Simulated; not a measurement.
**Na2S, response to strain**

Start from Na$_{2}$S in the anti-fluorite structure (space group Fm-3m, No. 225; a = 6.501 Å).

Strains are applied to the cell and any free atomic positions relax.

Level of theory: Kohn–Sham DFT with the PBEsol functional, run with PAW and 420 eV plane waves, no spin-orbit coupling.

Notes on the quantities. energy relative to the base: free energy F.

```csv
isotropic strain (%),energy relative to the base (meV/atom)
-3,19.0
-2.5,13.0
-2,8.2
-1,2.0
-0.5,0.5
0,0.0
1.5,4.0
2,?
2.5,10.9
```

### Question
Fit ΔE = Aε² + Bε³ (ε in %) to the rows shown and predict the withheld row.

### Answer
Least squares on the printed values gives A = 1.91 and B = -0.067 meV/atom (largest residual 0.1 meV/atom); this predicts 7.1 meV/atom, and the run gives 7.1 meV/atom, in agreement.

No phonon test of stability was made.
